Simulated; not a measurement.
Base system: an 8-atom supercell of FeSi (space group P2_13, No. 198; a = 4.403 Å; non-magnetic) at its relaxed geometry.

Method: DFT with PBEsol, PAW potentials and a 420 eV plane-wave cutoff, scalar-relativistic without spin-orbit coupling, earlier PAW set.

Base values:

The mean distance from the defect site to its nearest host atoms is 2.26 Å and the pressure is -0.1 GPa.

Now apply this change: a neutral Fe on a Si site (antisite), atoms relaxed at fixed cell, starting from a slightly rattled geometry.

Question: What happens to the mean distance from the defect site to its nearest host atoms?

Answer: The mean distance from the defect site to its nearest host atoms rises by 0.06 Å (2.26 Å → 2.32 Å).

Question: Predict the new pressure.

Answer: The pressure increases by 0.2 GPa (-0.1 GPa → 0.1 GPa).

Question: Estimate the effect on the largest displacement of a host atom from its site in the perfect cell.

Answer: The largest displacement of a host atom from its site in the perfect cell amounts to 0.14 Å.

Other magnetic orders, which the real material may have, were not ruled out. In so small a cell the defect repeats every few ångströms: this is an ordered compound, not a dilute defect. Seeded moments were not kept for the base. Spin-polarised in the final run: Fe on a Si site (antisite); the other runs are not. The defect cell is spin-polarised and ends with 4.0 μB.
